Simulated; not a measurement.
Start from TeO₂ (space group P2_12_12_1, No. 19; a = 4.835 Å, b = 4.840 Å, c = 7.469 Å).

The values are results of plane-wave PAW DFT at the PBEsol level (unnamed code 420 eV), no spin-orbit coupling, earlier PAW set, not measurements.

Before the change:

- Volume per atom: 14.56 Å³
- Gap character: indirect, k = (1/3, 0, 1/4) in the run's primitive reciprocal basis → k = (0.167, 1/3, 0) in the run's primitive reciprocal basis

One thing is altered: a hydrostatic pressure of 30 GPa.

### Question
What happens to the volume per atom and gap character?

### Answer
The volume per atom decreases by 3.93 Å³ to 10.63 Å³; the gap character changes from indirect, k = (1/3, 0, 1/4) in the run's primitive reciprocal basis → k = (0.167, 1/3, 0) in the run's primitive reciprocal basis to indirect, k = (-1/2, 0, 1/4) in the run's primitive reciprocal basis → k = (0, 1/3, 1/4) in the run's primitive reciprocal basis.

From pressure 30 GPa on, the axis ratios lie over 15 % from the base's, so the cell there is far from its starting form. With Te present, leaving out spin-orbit coupling can change the band edges. Load acts through the strain it causes; cell and atoms are relaxed under it. Stability against distortions was not tested. No other phases were tried under pressure. Along this pressure series the structure jumps between pressure 4.5 GPa and pressure 9 GPa; cells beyond that are another form of it.
